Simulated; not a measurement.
A structure of NbAs (0 0 1) on alpha cristobalite (0 0 1) (film strained to the substrate, started from cuts of the bulks and a machine-learned relaxation) off equilibrium:

```xyz
39
Lattice="5.0831 0.0000 -0.0515 0.0000 5.0831 -0.0379 0.5734 -2.3184 25.7854" Properties=species:S:1:pos:R:3 pbc="T T T"
Si     1.1153     0.9165     5.4650
Si     3.9146     3.6529     1.8174
Si     3.6268     1.1585     3.6378
Si     1.5447     3.4726     7.2439
O      1.1352     2.0114     6.6604
O      2.1644     1.3942     4.3080
O      4.2010     2.5417     2.9771
O      4.7095     0.7520     4.7744
O      0.1145     4.0564     0.9269
O      1.5114    -0.5391     6.0568
O      2.8403     2.9056     0.8196
O      3.4208    -0.0354     2.5373
Si     1.1868     1.0125    12.6069
Si     4.1049     3.8810     9.0189
Si     3.7023     1.3530    10.8146
O      1.5792     2.1293    13.7734
O      2.1745     1.1571    11.3391
O      3.9393     2.8699    10.2829
O      4.7289     1.0723    12.0562
O      0.5179     3.8248     8.4444
O      1.4693    -0.2972    13.5797
O      3.0501     3.4765     7.8489
O      3.8999     0.3216     9.5772
Nb     1.9978     3.3657    16.4379
Nb     4.6293     0.7993    16.4284
Nb     1.0052     2.1372    24.8247
Nb     3.4640    -0.1673    24.7952
As     1.9207     0.7860    15.1968
As     4.4863     3.3202    15.5794
As     3.5181     2.3380    24.0588
As     0.9346    -0.3903    24.1520
Nb     2.2219     0.8978    22.1016
Nb     4.7773    -1.6475    22.0503
Nb     3.4318     2.1023    19.2290
Nb     0.8694    -0.4629    19.2735
As     2.2119    -1.6702    21.1926
As     4.7474     0.8672    21.1548
As     0.8739     2.0586    18.3719
As     3.3728    -0.4476    18.3450
```

These are PBE (plane waves to 420 eV, PAW) values and carry that method's errors. Scalar-relativistic, without spin–orbit coupling; the runs are not spin-polarised. Its k-point mesh 6×6×1, Fermi–Dirac width 0.05 eV.

### Question
What forces act on the atoms (eV/Å, in the order given), and what is the pressure?

### Answer
```csv
atom,Fx,Fy,Fz
Si1,0.060,0.020,-0.126
Si2,-0.116,-0.179,0.163
Si3,0.023,0.047,0.024
Si4,-0.027,0.018,-0.059
O5,0.015,-0.003,0.057
O6,0.023,-0.014,0.039
O7,0.034,-0.006,-0.011
O8,0.052,-0.055,0.085
O9,0.104,0.202,-0.495
O10,0.025,-0.019,0.062
O11,0.170,-0.294,-0.349
O12,-0.018,-0.027,-0.035
Si13,0.489,0.015,1.226
Si14,-0.035,-0.033,0.043
Si15,-0.082,-0.097,0.319
O16,0.290,-0.075,0.767
O17,0.186,0.086,-0.609
O18,0.068,0.060,-0.085
O19,-0.290,0.001,-0.422
O20,0.014,0.004,0.042
O21,0.195,0.312,0.429
O22,0.031,-0.035,-0.028
O23,0.025,-0.061,-0.131
Nb24,-0.018,-0.192,-0.739
Nb25,-0.540,0.195,-0.872
Nb26,-0.001,0.019,0.963
Nb27,-0.430,0.143,0.779
As28,-0.181,-0.001,-0.260
As29,0.176,-0.040,0.147
As30,0.336,-0.054,-0.687
As31,-0.265,-0.036,-0.783
Nb32,-0.063,-0.107,0.076
Nb33,-0.077,-0.003,0.356
Nb34,-0.111,-0.084,-0.174
Nb35,-0.029,0.112,-0.273
As36,0.011,0.117,0.312
As37,-0.027,0.105,0.298
As38,-0.023,0.046,-0.054
As39,0.005,-0.085,0.009
```

Pressure: -2.58 GPa.
